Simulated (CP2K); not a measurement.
## Several settings converged on ZrO2 (cubic fluorite type with Zr moved off its site, hence I4mm; 3 atoms in the cell)

```xyz
3
Lattice="3.6172 0.0000 0.0000 1.8086 3.1326 0.0000 1.8086 1.0442 2.9534" Properties=species:S:1:pos:R:3 pbc="T T T"
Zr     0.0354     0.0204    -0.0289
O      1.8086     1.0442     0.7384
O      5.4258     3.1326     2.2151
```

Base method: PBE, GPW, DZVP-MOLOPT-SR-GTH basis, GTH-PBE potentials (GTH_POTENTIALS) (CP2K 2026.2).

Base settings: CUTOFF = 500 Ry; REL_CUTOFF = 40 Ry; SMEAR/METHOD = FERMI_DIRAC; ELECTRONIC_TEMPERATURE = 116.05 K; KPOINTS/SCHEME = MONKHORST-PACK 3 3 3; XC_FUNCTIONAL = PBE; Zr/BASIS_SET = DZVP-MOLOPT-SR-GTH; Zr/POTENTIAL = GTH-PBE-q12; O/BASIS_SET = DZVP-MOLOPT-SR-GTH; O/POTENTIAL = GTH-PBE-q6.

Core times come from one kind of shared machine, to one figure; runs under 30 s give none.

**The cutoff of the density grid**

The mesh stays at the base's, so the ladder's end is converged at best in this setting alone.

Only quantities that move along the ladder and can be compared are tabulated; the gap is left out on so coarse a mesh.

```tsv
CUTOFF	free energy less the last step's (meV/atom)	pressure (GPa)	core time / last (rough)
180 Ry	-10.25	0.72	0.4
220 Ry	-7.51	0.33	0.5
280 Ry	-4.99	0.31	0.6
350 Ry	-0.37	0.21	0.5
450 Ry	-1.24	0.25	0.5
500 Ry	0.13	0.17	0.7
600 Ry	0.11	0.17	0.6
1200 Ry	0.00	0.19	1
```

Coarsest CUTOFF that holds the free energy within 1 meV/atom of the last step, with all finer ones: 500 Ry; the step before is off by 1.2 meV/atom.

Coarsest CUTOFF that holds the pressure within 0.1 GPa of the last step, with all finer ones: 350 Ry; the step before is off by 0.13 GPa.

**The setting basis**

Level: DFT PBE, GPW, GTH-PBE potentials: from GTH_POTENTIALS for the MOLOPT-SR-GTH sets, from POTENTIAL_UZH for the MOLOPT-PBE-GTH sets.

Moved along: Zr/BASIS_SET, O/BASIS_SET, and with the family of the sets also the potentials. Differences between the two families are thus not due to basis size alone.

The second cell is the first with its lattice scaled by 0.98.

The mesh stays at the base's, so the ladder's end is converged at best in this setting alone.

The sets are ordered by size and need not be nested.

Only quantities that move along the ladder and can be compared are tabulated; the gap is left out on so coarse a mesh.

```csv
basis (functions),energy of the compressed cell less the first (meV/atom),pressure (GPa),largest difference of a force vector from the last step's (eV/Å),core time / last (rough)
SZV-MOLOPT-SR-GTH (18),49.16,3.75,0.197,–
DZVP-MOLOPT-PBE-GTH-q12; DZVP-MOLOPT-PBE-GTH-q6 (52),42.55,2.59,0.012,0.3
DZVP-MOLOPT-SR-GTH (52),31.52,0.17,0.006,0.4
TZVP-MOLOPT-PBE-GTH-q12; TZVP-MOLOPT-PBE-GTH-q6 (69),40.84,2.27,0.017,0.4
TZV2P-MOLOPT-PBE-GTH-q12; TZV2P-MOLOPT-PBE-GTH-q6 (100),40.05,2.12,0.000,1
```

Coarsest basis (functions) of the MOLOPT-PBE-GTH family that holds the pressure within 1 GPa of the last step, with all finer ones of the family: DZVP-MOLOPT-PBE-GTH-q12; DZVP-MOLOPT-PBE-GTH-q6 (52), at about 0.3 of the last step's time. DZVP-MOLOPT-SR-GTH, of the same size but with the other potentials, is off by 1.9 GPa.

Coarsest basis (functions) that holds the energy of the compressed cell less the first within 2 meV/atom of the last step, with all finer ones: TZVP-MOLOPT-PBE-GTH-q12; TZVP-MOLOPT-PBE-GTH-q6 (69), at about 0.4 of the last step's time; DZVP-MOLOPT-SR-GTH, with the other potentials, is off by 8.5 meV/atom.

Coarsest basis (functions) that holds the forces within 0.02 eV/Å: not settled: the last two steps still differ by 0.017 eV/Å, over half the tolerance, so the ladder does not show it.

**The setting rel cutoff**

The second cell is the first with its lattice scaled by 0.98.

The mesh stays at the base's, so the ladder's end is converged at best in this setting alone.

Only quantities that move along the ladder and can be compared are tabulated; the gap is left out on so coarse a mesh.

| REL_CUTOFF | free energy less the last step's (meV/atom) | energy of the compressed cell less the first (meV/atom) | pressure (GPa) | largest difference of a force vector from the last step's (eV/Å) | core time / last (rough) |
|---|---|---|---|---|---|
| 20 Ry | -8.64 | -0.82 | 0.82 | 0.025 | 0.4 |
| 30 Ry | -0.07 | 31.21 | 0.18 | 0.000 | 0.5 |
| 40 Ry | 0.01 | 31.52 | 0.17 | 0.000 | 0.7 |
| 50 Ry | 0.00 | 31.53 | 0.17 | 0.000 | 0.5 |
| 80 Ry | 0.00 | 31.53 | 0.17 | 0.000 | 0.8 |
| 100 Ry | 0.00 | 31.53 | 0.17 | 0.000 | 1 |

Coarsest REL_CUTOFF that holds the forces within 0.01 eV/Å of the last step, with all finer ones: 30 Ry; the step before is off by 0.025 eV/Å.

Coarsest REL_CUTOFF that holds the free energy within 2 meV/atom of the last step, with all finer ones: 30 Ry; the step before is off by 8.6 meV/atom.

Coarsest REL_CUTOFF that holds the energy of the compressed cell less the first within 1 meV/atom of the last step, with all finer ones: 30 Ry; the step before is off by 32 meV/atom.

On the base run: the starting cell has typed, rounded lattice constants, without a prior relaxation at this level. Its lattice was rescaled by up to half a per cent. One atom was moved a little off its site on purpose. Values carry the incompleteness of an atom-centred basis.

Left out of this page: 1 run of the series unsound by tests on forces, stress, charge or solver warnings.
